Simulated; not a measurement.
Take SrTe in the rock salt structure (space group Fm-3m, No. 225; a = 6.7190 Å) as the base. Axes: x, y, z lie along the cube axes.

Computed with PBE/PAW, spin-orbit coupling left out.

For the base:

| Quantity | Value |
|---|---|
| Electron mass | 1.3 mₑ along k, 0.26 mₑ across (at X) |

Modification: tensile biaxial strain of 2.08 % in the plane normal to [111], as in epitaxy on a mismatched substrate; the out-of-plane cell vector and the atoms relax.

Q: What does the calculation give for the electron mass, ratio −ε⊥/ε∥ and energy relative to the base after the change?

A: The electron mass becomes 1.3 mₑ along k, 0.27 mₑ across (at X) (base: 1.3 mₑ along k, 0.26 mₑ across (at X)); the ratio −ε⊥/ε∥ comes out as 0.88; the energy goes up by 5.5 meV/atom.

With Te present, leaving out spin-orbit coupling can change the band edges. The levels and masses belong to the bands next to the band gap. Masses are band curvatures over ±0.01 Å⁻¹ around the edge. Along k means along the line from Γ to the band edge. Stability against distortions was not tested.
